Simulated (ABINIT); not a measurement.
## Several settings converged on the (001) slab of Be (cut from a parent of space group no. 194; 4 atoms in the cell)

```
Be
1.0
    2.27855     0.00000     0.00000
   -1.13928     1.97328     0.00000
    0.00000     0.00000    19.34311
Be
4
Direct
  0.66667   0.33333   0.36189
  0.33333   0.66667   0.45396
  0.66667   0.33333   0.54604
  0.33333   0.66667   0.63811
```

Base method: PBE, PAW (JTH v2.0 PBE PAW) (plane waves; ABINIT 10.0.3).

Base settings: pseudos = [Be.GGA_PBE-JTH.xml]; ecut = 20 Ha; pawecutdg = 40 Ha; ixc = 11; occopt = 3; tsmear = 0.00367493 Ha; ngkpt = 8 8 1; nshiftk = 1; shiftk = 0 0 0; potentials = JTH v2.0 PBE PAW.

The count of work is k-points × plane waves × bands × iterations; it is no time. 

**The vacuum**

The mesh stays at the base's, so the ladder's end is converged at best in this setting alone.

Only quantities that move along the ladder and can be compared are tabulated.

These are the values that this program gave, and no reference: the one-centre exchange-correlation terms come from a truncated expansion.

```tsv
vacuum between outermost atoms (Å)	free energy less the last step's (meV/atom)	largest difference of a force vector from the last step's (eV/Å)	count of work / last
3.0	11.46	0.024	0.076
4.0	5.29	0.058	0.086
5.0	2.10	0.009	0.12
6.0	0.04	0.025	0.13
7.0	-0.04	0.029	0.14
8.0	0.07	0.026	0.17
10.0	0.05	0.015	0.22
12.0	0.15	0.013	0.29
14.0	0.05	0.018	0.37
17.0	0.20	0.038	0.49
20.0	0.12	0.011	0.55
25.0	0.04	0.019	0.75
30.0	0.00	0.000	1.0
```

Smallest vacuum between outermost atoms (Å) that holds the free energy within 0.5 meV/atom of the last step, with all finer ones: 6.0, at 0.13 of the last step's count of work; the step before is off by 2.1 meV/atom.

Smallest vacuum between outermost atoms (Å) that holds the forces within 0.005 eV/Å: not settled: the last two steps still differ by 0.019 eV/Å, over half the tolerance, so the ladder does not show it. From 5.0 Å on, the force differences scatter without falling as the vacuum grows, so they are mostly numerical noise at these settings and no effect of the vacuum.

**The k-point mesh**

Only quantities that move along the ladder and can be compared are tabulated.

These are the values that this program gave, and no reference: the one-centre exchange-correlation terms come from a truncated expansion.

| ngkpt | free energy less the last step's (meV/atom) | largest difference of a force vector from the last step's (eV/Å) | count of work / last |
|---|---|---|---|
| 3 3 1 | 346.18 | 0.526 | 0.019 |
| 4 4 1 | -27.05 | 0.416 | 0.022 |
| 5 5 1 | -2.10 | 0.323 | 0.029 |
| 6 6 1 | 27.34 | 0.280 | 0.039 |
| 8 8 1 | -0.56 | 0.116 | 0.059 |
| 9 9 1 | 10.28 | 0.092 | 0.075 |
| 10 10 1 | -0.78 | 0.064 | 0.087 |
| 12 12 1 | 6.80 | 0.043 | 0.12 |
| 14 14 1 | -2.41 | 0.052 | 0.14 |
| 16 16 1 | -0.40 | 0.031 | 0.19 |
| 19 19 1 | 0.49 | 0.012 | 0.24 |
| 22 22 1 | 0.44 | 0.008 | 0.30 |
| 26 26 1 | -0.31 | 0.000 | 0.42 |
| 31 31 1 | 0.11 | 0.003 | 0.55 |
| 43 43 1 | 0.00 | 0.000 | 1.0 |

Coarsest ngkpt that holds the forces within 0.01 eV/Å of the last step, with all finer ones: 22 22 1, at 0.30 of the last step's count of work; the step before is off by 0.012 eV/Å.

Coarsest ngkpt that holds the free energy within 1 meV/atom of the last step, with all finer ones: 16 16 1, at 0.19 of the last step's count of work; the step before is off by 2.4 meV/atom.

**The plane-wave cutoff**

Moved along: pawecutdg.

The mesh stays at the base's, so the ladder's end is converged at best in this setting alone.

Only quantities that move along the ladder and can be compared are tabulated.

These are the values that this program gave, and no reference: the one-centre exchange-correlation terms come from a truncated expansion.

| ecut | free energy less the last step's (meV/atom) | largest difference of a force vector from the last step's (eV/Å) | count of work / last |
|---|---|---|---|
| 10 Ha | 1844.09 | 0.018 | 0.12 |
| 12 Ha | 544.93 | 0.008 | 0.14 |
| 14 Ha | 152.54 | 0.009 | 0.20 |
| 17 Ha | 27.62 | 0.012 | 0.27 |
| 20 Ha | 18.44 | 0.004 | 0.34 |
| 24 Ha | 15.26 | 0.009 | 0.44 |
| 30 Ha | 4.39 | 0.009 | 0.62 |
| 40 Ha | 0.00 | 0.000 | 1.0 |

Coarsest ecut that holds the forces within 0.01 eV/Å: not settled: the last two steps still differ by 0.009 eV/Å, over half the tolerance, so the ladder does not show it.

Coarsest ecut that holds the free energy within 5 meV/atom: not settled: the last two steps still differ by 4.4 meV/atom, over half the tolerance, so the ladder does not show it.

On the base run: the starting cell has typed, rounded lattice constants, without a prior relaxation at this level. The slab is cut from that crystal, and its faces are unrelaxed. Its lattice was rescaled by up to half a per cent. Without a gap this mesh is coarse (it stands for a supercell whose shortest in-plane vector is 18 Å).

Left out of this page: 1 run of the series with a known weakness of the program.
